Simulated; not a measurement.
```
CELL_PARAMETERS angstrom
      2.76772     0.00000     0.00000
     -1.38386     2.39691     0.00000
      0.00000     0.00000    33.07796
ATOMIC_POSITIONS crystal
  Pt 0.00000 0.00000 0.99907
  Pt 0.33333 0.66667 0.07097
  Pt 0.00000 0.00000 0.14286
  Pt 0.33333 0.66667 0.21474
  Pt 0.00000 0.00000 0.28665
  Pt 0.33333 0.66667 0.35774
  Pt 0.66667 0.33333 0.42797
  Pt 0.00000 0.00000 0.49907
  Pt 0.66667 0.33333 0.57097
  Pt 0.00000 0.00000 0.64286
  Pt 0.66667 0.33333 0.71474
  Pt 0.00000 0.00000 0.78665
  Pt 0.66667 0.33333 0.85774
  Pt 0.33333 0.66667 0.92797
```

Level of theory: PBE (plane waves to 420 eV, PAW). Spin–orbit coupling is left out. Its k-point mesh 27×27×3, Fermi–Dirac width 0.1 eV.

**Question.** This stack holds a planar fault. Which, and at what energy?

**Answer.** 2 × I2 fault in 2H of Pt (in a parent form that need not be the stable one), layers hhhhhcchhhhhcc; about -265 mJ/m² each.
